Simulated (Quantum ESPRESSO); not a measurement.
## A self-consistent single point of LaBRh3 (Pm-3m, 5 atoms in the cell) with Quantum ESPRESSO

Computed with PBEsol, GBRV 1.5 ultrasoft (PBESOL) pseudopotentials (plane waves; Quantum ESPRESSO).

Input as run:

```fortran
&CONTROL
  calculation = 'scf',
  prefix = 'labrh3',
  outdir = './out',
  pseudo_dir = './',
  tprnfor = .true.,
  tstress = .true.,
/
&SYSTEM
  ibrav = 1,
  celldm(1) = 8.0426743864,
  nat = 5,
  ntyp = 3,
  ecutwfc = 40,
  ecutrho = 320,
  occupations = 'smearing',
  smearing = 'cold',
  degauss = 0.0099958,
/
&ELECTRONS
  conv_thr = 1.0d-10,
  mixing_beta = 0.5,
/
ATOMIC_SPECIES
La   138.9055  la_pbesol_v1.uspp.F.UPF
Rh   102.9055  rh_pbesol_v1.4.uspp.F.UPF
B     10.8100  b_pbesol_v1.4.uspp.F.UPF
ATOMIC_POSITIONS {crystal}
La    0.0000000000    0.0000000000    0.0000000000
Rh    0.0000000000    0.5000000000    0.5000000000
Rh    0.5000000000    0.0000000000    0.5000000000
Rh    0.5000000000    0.5000000000    0.0000000000
B     0.5000000000    0.5000000000    0.5000000000
K_POINTS {automatic}
8 8 8  0 0 0
```

The program printed (abridged):

```
     G-vector sticks info
     --------------------
     sticks:   dense  smooth     PW     G-vecs:    dense   smooth      PW
     Sum        1649     829    249                50301    17845    2969

     bravais-lattice index     =            1
     lattice parameter (alat)  =       8.0427  a.u.
     unit-cell volume          =     520.2373 (a.u.)^3
     number of atoms/cell      =            5
     number of atomic types    =            3
     number of electrons       =        59.00
     number of Kohn-Sham states=           36
     kinetic-energy cutoff     =      40.0000  Ry
     charge density cutoff     =     320.0000  Ry
     scf convergence threshold =      1.0E-10
     mixing beta               =       0.5000
     number of iterations used =            8  plain     mixing
     Exchange-correlation= SLA  PW   PSX  PSC
                           (   1   4  10   8   0   0   0)

     crystal axes: (cart. coord. in units of alat)
               a(1) = (   1.000000   0.000000   0.000000 )
               a(2) = (   0.000000   1.000000   0.000000 )
               a(3) = (   0.000000   0.000000   1.000000 )

     reciprocal axes: (cart. coord. in units 2 pi/alat)
               b(1) = (  1.000000  0.000000  0.000000 )
               b(2) = (  0.000000  1.000000  0.000000 )
               b(3) = (  0.000000  0.000000  1.000000 )

     ./la_pbesol_v1.uspp.F.UPF
     Pseudo is Ultrasoft + core correction, Zval = 11.0
     Using radial grid of  995 points,  8 beta functions with:
     Q(r) pseudized with  8 coefficients,  rinner =    1.700   1.700   1.700
                                                       1.700   1.700   1.700
                                                       1.700

     ./rh_pbesol_v1.4.uspp.F.UPF
     Pseudo is Ultrasoft + core correction, Zval = 15.0
     Using radial grid of  969 points,  7 beta functions with:
     Q(r) pseudized with  8 coefficients,  rinner =    1.200   1.200   1.200
                                                       1.200   1.200

     ./b_pbesol_v1.4.uspp.F.UPF
     Pseudo is Ultrasoft + core correction, Zval =  3.0
     Using radial grid of  781 points,  4 beta functions with:
     Q(r) pseudized with  8 coefficients,  rinner =    1.100   1.100   1.100

     atomic species   valence    mass     pseudopotential
     La               11.00   138.90550     La( 1.00)
     Rh               15.00   102.90550     Rh( 1.00)
     B                 3.00    10.81000     B ( 1.00)

     48 Sym. Ops., with inversion, found

   Cartesian axes

     site n.     atom                  positions (alat units)
         1        La     tau(   1) = (   0.0000000   0.0000000   0.0000000  )
         2        Rh     tau(   2) = (   0.0000000   0.5000000   0.5000000  )
         3        Rh     tau(   3) = (   0.5000000   0.0000000   0.5000000  )
         4        Rh     tau(   4) = (   0.5000000   0.5000000   0.0000000  )
         5        B      tau(   5) = (   0.5000000   0.5000000   0.5000000  )

     number of k points=    35  Marzari-Vanderbilt smearing, width (Ry)=  0.0100
                       cart. coord. in units 2pi/alat
        k(    1) = (   0.0000000   0.0000000   0.0000000), wk =   0.0039062
        k(    2) = (   0.0000000   0.0000000   0.1250000), wk =   0.0234375
        k(    3) = (   0.0000000   0.0000000   0.2500000), wk =   0.0234375
   [... 32 lines left out ...]

     Dense  grid:    50301 G-vectors     FFT dimensions: (  45,  45,  45)

     Smooth grid:    17845 G-vectors     FFT dimensions: (  36,  36,  36)

     Initial potential from superposition of free atoms

     starting charge      57.4701, renormalised to      59.0000

     negative rho (up, down):  2.343E-01 0.000E+00

     Self-consistent Calculation

     iteration #  1     ecut=    40.00 Ry     beta= 0.50
     Davidson diagonalization with overlap
     ethr =  1.00E-02,  avg # of iterations =  2.0

     negative rho (up, down):  2.006E-01 0.000E+00

     total energy              =    -620.53770428 Ry
     estimated scf accuracy    <       3.67262527 Ry

     iteration #  2     ecut=    40.00 Ry     beta= 0.50
     Davidson diagonalization with overlap
     ethr =  6.22E-03,  avg # of iterations =  4.7

     negative rho (up, down):  2.032E-01 0.000E+00

     total energy              =    -621.67106459 Ry
     estimated scf accuracy    <       5.00200773 Ry

     iteration #  3     ecut=    40.00 Ry     beta= 0.50
     Davidson diagonalization with overlap
     ethr =  6.22E-03,  avg # of iterations =  2.0

     negative rho (up, down):  2.047E-01 0.000E+00

     total energy              =    -622.26425183 Ry
     estimated scf accuracy    <       0.13214546 Ry

   [... 10 blocks of this kind left out ...]

     iteration # 14     ecut=    40.00 Ry     beta= 0.50
     Davidson diagonalization with overlap
     ethr =  3.74E-12,  avg # of iterations =  3.9

     negative rho (up, down):  2.105E-01 0.000E+00

     total energy              =    -622.27283619 Ry
     estimated scf accuracy    <          5.6E-10 Ry

     iteration # 15     ecut=    40.00 Ry     beta= 0.50
     Davidson diagonalization with overlap
     ethr =  9.56E-13,  avg # of iterations =  3.1

     negative rho (up, down):  2.105E-01 0.000E+00

     End of self-consistent calculation

          k = 0.0000 0.0000 0.0000 (  2205 PWs)   bands (ev):

   -29.0484 -29.0484 -29.0484 -28.6153 -28.6153 -28.6153 -28.6071 -28.6071
   -28.6071 -14.1673   2.0861   2.0861   2.0861   7.4298  12.8640  12.8667
    12.8667  12.9684  12.9684  12.9684  15.3469  15.3469  15.3469  15.9171
    15.9171  16.5721  16.5721  16.5721  17.3275  17.3491  17.3491  17.3491
    20.6978  20.6978  20.8512  20.8513

          k = 0.0000 0.0000 0.1250 (  2212 PWs)   bands (ev):

   -29.0473 -29.0473 -29.0461 -28.6182 -28.6156 -28.6156 -28.6080 -28.6080
   -28.6074 -14.1626   2.0110   2.0784   2.0784   7.5541  12.9699  12.9886
    13.0215  13.0350  13.0350  13.0812  15.0887  15.2616  15.4111  15.4111
    15.9164  16.1089  16.1089  16.8418  17.2152  17.3492  17.8342  17.8342
    20.6682  20.7004  20.7004  20.8097

   [... 33 blocks of this kind left out ...]

     the Fermi energy is    17.1271 ev

!    total energy              =    -622.27283619 Ry
     estimated scf accuracy    <          4.4E-11 Ry
     smearing contrib. (-TS)   =      -0.00037112 Ry
     internal energy E=F+TS    =    -622.27246507 Ry

     The total energy is F=E-TS. E is the sum of the following terms:
     one-electron contribution =    -125.31491028 Ry
     hartree contribution      =     107.80022700 Ry
     xc contribution           =    -141.48472457 Ry
     ewald contribution        =    -463.27305721 Ry

     convergence has been achieved in  15 iterations

     negative rho (up, down):  2.105E-01 0.000E+00

     Forces acting on atoms (cartesian axes, Ry/au):

     atom    1 type  1   force =     0.00000000    0.00000000    0.00000000
   [... zero for the other atoms too ...]

     Total force =     0.000000     Total SCF correction =     0.000000

     negative rho (up, down):  2.105E-01 0.000E+00
          total   stress  (Ry/bohr**3)                   (kbar)     P=      -49.55
  -0.00033681   0.00000000   0.00000000          -49.55        0.00        0.00
   0.00000000  -0.00033681   0.00000000            0.00      -49.55        0.00
   0.00000000   0.00000000  -0.00033681            0.00        0.00      -49.55

   JOB DONE.
```

The run converged in 15 iterations.

The starting cell comes from a database of published, mostly measured structures (it also holds non-ambient and calculated ones), without a prior relaxation at this level. Spin polarisation is off. With a pressure of about -5 GPa the cell is away from its equilibrium volume at this level.

Cost on one core of a shared machine: roughly 2 min.
